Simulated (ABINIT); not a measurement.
**Several settings converged on a (110) slab of SiC (cut from a parent of space group no. 216; 8 atoms in the cell)**

```yaml
crystal:
  lattice:
    - [4.38180, 0.00000, 0.00000]
    - [0.00000, 3.09840, 0.00000]
    - [0.00000, 0.00000, 18.64760]
  atoms:
    - { symbol: C, position: [0.25000, 0.75000, 0.37538] }
    - { symbol: C, position: [0.75000, 0.25000, 0.45846] }
    - { symbol: C, position: [0.25000, 0.75000, 0.54154] }
    - { symbol: C, position: [0.75000, 0.25000, 0.62462] }
    - { symbol: Si, position: [0.00000, 0.75000, 0.45846] }
    - { symbol: Si, position: [0.50000, 0.25000, 0.37538] }
    - { symbol: Si, position: [0.00000, 0.75000, 0.62462] }
    - { symbol: Si, position: [0.50000, 0.25000, 0.54154] }
```

Base method: LDA (PW92), PAW (JTH v2.0 LDA PAW) (plane waves; ABINIT 10.0.3).

Base settings: pseudos = [C.LDA_PW-JTH.xml, Si.LDA_PW-JTH.xml]; ecut = 571 eV; pawecutdg = 1143 eV; pawxcdev = 0; occopt = 3; tsmear = 0.00183747 Ha; ngkpt = 3 4 1; nshiftk = 1; shiftk = 0 0 0; potentials = JTH v2.0 LDA PAW.

The count of work is k-points × plane waves × bands × iterations; it is no time. Core times come from one kind of shared machine, to one figure; runs under 30 s give none.

**The vacuum**

The mesh stays at the base's, so the ladder's end is converged at best in this setting alone.

Only quantities that move along the ladder and can be compared are tabulated; the gap is left out on so coarse a mesh.

```csv
vacuum between outermost atoms (Å),free energy less the last step's (meV/atom),largest difference of a force vector from the last step's (eV/Å),count of work / last,core time / last (rough)
3.0,-97.79,1.759,0.11,0.08
5.0,-0.67,0.055,0.18,0.1
14.0,0.81,0.001,0.51,0.5
30.0,0.00,0.000,1.0,1
```

Smallest vacuum between outermost atoms (Å) that holds the forces within 0.01 eV/Å of the last step, with all finer ones: 14.0; the step before is off by 0.055 eV/Å.

Smallest vacuum between outermost atoms (Å) that holds the free energy within 5 meV/atom of the last step, with all finer ones: 5.0, at 0.18 of the last step's count of work and about 0.1 of the last step's time; the step before is off by 98 meV/atom.

**The k-point mesh**

Only quantities that move along the ladder and can be compared are tabulated.

| ngkpt | free energy less the last step's (meV/atom) | largest difference of a force vector from the last step's (eV/Å) | count of work / last | core time / last (rough) |
|---|---|---|---|---|
| 2 2 1 | 212.30 | 0.327 | 0.16 | 0.2 |
| 3 4 1 | 7.20 | 0.075 | 0.52 | 0.5 |
| 4 5 1 | 3.19 | 0.020 | 0.77 | 0.4 |
| 5 7 1 | 0.00 | 0.000 | 1.0 | 1 |

Coarsest ngkpt that holds the free energy within 5 meV/atom: not settled: the last two steps still differ by 3.2 meV/atom, over half the tolerance, so the ladder does not show it.

Coarsest ngkpt that holds the forces within 0.01 eV/Å: not settled: the last two steps still differ by 0.020 eV/Å, over half the tolerance, so the ladder does not show it.

**The plane-wave cutoff**

Moved along: pawecutdg.

The mesh stays at the base's, so the ladder's end is converged at best in this setting alone.

Only quantities that move along the ladder and can be compared are tabulated; the gap is left out on so coarse a mesh.

```csv
ecut,free energy less the last step's (meV/atom),largest difference of a force vector from the last step's (eV/Å),count of work / last,core time / last (rough)
272 eV,205.44,0.056,0.11,–
408 eV,8.50,0.004,0.28,0.3
571 eV,2.34,0.005,0.52,0.6
871 eV,0.00,0.000,1.0,1
```

Coarsest ecut that holds the free energy within 5 meV/atom of the last step, with all finer ones: 571 eV; the step before is off by 8.5 meV/atom.

Coarsest ecut that holds the forces within 0.01 eV/Å of the last step, with all finer ones: 408 eV, at 0.28 of the last step's count of work and about 0.3 of the last step's time; the step before is off by 0.056 eV/Å.

On the base run: the starting cell has typed, rounded lattice constants, without a prior relaxation at this level. The slab is cut from that crystal, and its faces are unrelaxed. Its lattice was rescaled by up to half a per cent. Spin polarisation is off, though cut faces can carry moments; a gap of a slab can lie between surface states. In the base run, forces exceed 1 eV/Å.
